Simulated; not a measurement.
A periodic model of amorphous Si72H9 on silicon (111): Atoms 1 to 96 are the crystal's; the lateral cell is the crystal's, and c was relaxed.

```
H3Si56
1.0
   11.60362     0.00000     0.00000
    0.00000    13.39871     0.00000
    0.00000     0.00000    22.59919
Si H
168 9
Direct
  0.17211   0.07845   0.00626
  0.00768   0.31744   0.01220
  0.17602   0.57566   0.00215
  0.00016   0.82584   0.00735
  0.50464   0.06594   0.01352
  0.34740   0.32470   0.99763
  0.51155   0.58543   0.00095
  0.32302   0.81924   0.99925
  0.83734   0.07886   0.01586
  0.66769   0.32233   0.01121
  0.82947   0.57209   0.00697
  0.67017   0.83220   0.00473
  0.00643   0.99402   0.04210
  0.18097   0.24297   0.04294
  0.00496   0.49064   0.03294
  0.16404   0.73890   0.04378
  0.33144   0.98471   0.03896
  0.50228   0.23625   0.04311
  0.34528   0.49327   0.03430
  0.49877   0.74871   0.03715
  0.67315   0.99092   0.04916
  0.83693   0.24426   0.04927
  0.66458   0.49155   0.04332
  0.83188   0.74148   0.03943
  0.00276   0.99180   0.14621
  0.17406   0.24266   0.14736
  0.00155   0.49313   0.14042
  0.16477   0.74008   0.14801
  0.33104   0.98672   0.14448
  0.50022   0.23782   0.14758
  0.33816   0.49118   0.14053
  0.49848   0.74528   0.14343
  0.66992   0.99052   0.15245
  0.83303   0.24440   0.15237
  0.66602   0.49287   0.14657
  0.83310   0.74229   0.14524
  0.00350   0.15921   0.18021
  0.16901   0.41182   0.17652
  0.99771   0.65699   0.18166
  0.16542   0.90684   0.18280
  0.33526   0.15256   0.18157
  0.50085   0.40678   0.17853
  0.33444   0.65702   0.17808
  0.49824   0.90870   0.18227
  0.66697   0.15768   0.18548
  0.83514   0.41354   0.18053
  0.66459   0.66031   0.17947
  0.83848   0.90760   0.18274
  0.00023   0.15871   0.28476
  0.16603   0.41143   0.28103
  0.99691   0.65923   0.28820
  0.16271   0.90804   0.28767
  0.33448   0.15325   0.28595
  0.50060   0.40795   0.28200
  0.33183   0.65719   0.28329
  0.49600   0.90838   0.28689
  0.66529   0.15693   0.29027
  0.83271   0.41330   0.28500
  0.66434   0.65990   0.28483
  0.83715   0.90864   0.28684
  0.16508   0.07596   0.32138
  0.99967   0.32724   0.31527
  0.16581   0.57539   0.32012
  0.99869   0.82512   0.32713
  0.49885   0.07175   0.32632
  0.33240   0.32402   0.31132
  0.49778   0.57330   0.31798
  0.32826   0.82268   0.32006
  0.83527   0.07466   0.32279
  0.66693   0.32706   0.31901
  0.82885   0.57769   0.32388
  0.66711   0.82795   0.31684
  0.16400   0.07788   0.42602
  0.99625   0.32703   0.41860
  0.16347   0.57308   0.42551
  0.99529   0.82683   0.43487
  0.49597   0.06947   0.43268
  0.33099   0.32314   0.41354
  0.49641   0.57228   0.42261
  0.32097   0.82182   0.42477
  0.83331   0.07448   0.42864
  0.66332   0.32632   0.42326
  0.82618   0.57830   0.43005
  0.66467   0.82911   0.41991
  0.00167   0.99792   0.46836
  0.16505   0.25083   0.45388
  0.99505   0.49002   0.45585
  0.15959   0.73548   0.46687
  0.32253   0.98594   0.46259
  0.49410   0.24184   0.45256
  0.33075   0.48345   0.45481
  0.49569   0.74313   0.44702
  0.66870   0.99042   0.46534
  0.83224   0.24456   0.45506
  0.65901   0.49070   0.46241
  0.82161   0.74537   0.46568
  0.61968   0.12852   0.78023
  0.64293   0.87791   0.90241
  0.23446   0.59541   0.90076
  0.16820   0.11030   0.90195
  0.02808   0.34266   0.74860
  0.26668   0.98036   0.56345
  0.68137   0.97083   0.74149
  0.78892   0.01997   0.65318
  0.99379   0.76705   0.64156
  0.96340   0.63918   0.77354
  0.40971   0.61756   0.69179
  0.08447   0.19069   0.60705
  0.56774   0.61293   0.89647
  0.50429   0.37345   0.71569
  0.53352   0.02952   0.91393
  0.53115   0.76742   0.54581
  0.41693   0.13129   0.78053
  0.85089   0.13221   0.91771
  0.21708   0.28467   0.55317
  0.47620   0.61636   0.59036
  0.76480   0.56568   0.90799
  0.77608   0.19984   0.64882
  0.66973   0.27163   0.72553
  0.62870   0.31417   0.90885
  0.49408   0.37172   0.61068
  0.40747   0.51814   0.86839
  0.94668   0.29554   0.65303
  0.54800   0.82960   0.74505
  0.33828   0.05450   0.69710
  0.90410   0.46832   0.62318
  0.25122   0.89435   0.72211
  0.11902   0.69696   0.71550
  0.41594   0.08055   0.60132
  0.01863   0.24175   0.91839
  0.97188   0.89298   0.82653
  0.33667   0.42833   0.55547
  0.92384   0.48511   0.72952
  0.06504   0.56859   0.64451
  0.97963   0.36455   0.84959
  0.31741   0.87805   0.82189
  0.35034   0.04131   0.86303
  0.27878   0.58096   0.61321
  0.26599   0.83222   0.62242
  0.03845   0.79484   0.90581
  0.24495   0.77481   0.90042
  0.06569   0.02652   0.56884
  0.59917   0.52931   0.72607
  0.12669   0.10789   0.78524
  0.06411   0.52881   0.85571
  0.93324   0.64964   0.87943
  0.14451   0.71116   0.57373
  0.42394   0.34998   0.89342
  0.61249   0.49400   0.56581
  0.44909   0.78621   0.65983
  0.99165   0.04559   0.86953
  0.18136   0.42341   0.63222
  0.66382   0.14942   0.87917
  0.72723   0.54770   0.64382
  0.74829   0.42258   0.76435
  0.22335   0.33782   0.72378
  0.77505   0.87868   0.81631
  0.18718   0.17276   0.69421
  0.70013   0.95148   0.56852
  0.97437   0.94627   0.65018
  0.80090   0.71229   0.64973
  0.50991   0.92259   0.59501
  0.78076   0.40809   0.86505
  0.60509   0.67122   0.78981
  0.37718   0.30310   0.78922
  0.06976   0.95378   0.74248
  0.73486   0.78004   0.55971
  0.78300   0.73030   0.75749
  0.38684   0.52155   0.80208
  0.55466   0.80036   0.88501
  0.48874   0.25560   0.51806
  0.44845   0.85088   0.80755
  0.51053   0.26211   0.59696
  0.98768   0.12349   0.80940
  0.72391   0.21873   0.58915
  0.99947   0.48160   0.52244
  0.84073   0.25376   0.52113
```

All values below come from PBE, scalar-relativistic without spin-orbit coupling (plane waves to 420 eV, PAW).

The film was packed at random, melted and quenched on the CHGNet potential while the crystal's atoms were held, annealed with the faces free, and all was then relaxed with DFT. The hot cell started wider than the set density and was brought back towards it in steps. It is the lowest in DFT energy of 4 quenches. It is a model cell: composition and starting density were chosen by hand. No dispersion term was used.

Bonds are counted up to Si-Si 2.68 Å, Si-H 1.76 Å, H-H 0.90 Å.

Task: Which bonds join crystal and film, and how many per nm² of interface (two interfaces a cell)?

Result: Si-Si: 21 (6.8 per nm²), Si-H: 3 (1.0 per nm²).

Task: Give the coordination and bond lengths of the film's atoms.

Result: 
The mean coordination of Si is 4.08 (3 with 3, 61 with 4, 7 with 5, 1 with 6) and the mean coordination of H comes out as 1.11 (8 with 1, 1 with 2). The mean Si-Si bond is 2.394 Å (spread 0.070 Å). The mean Si-H bond is 1.581 Å (spread 0.090 Å). The bond angle at Si comes out as mean 106.7°, spread 18.8°.
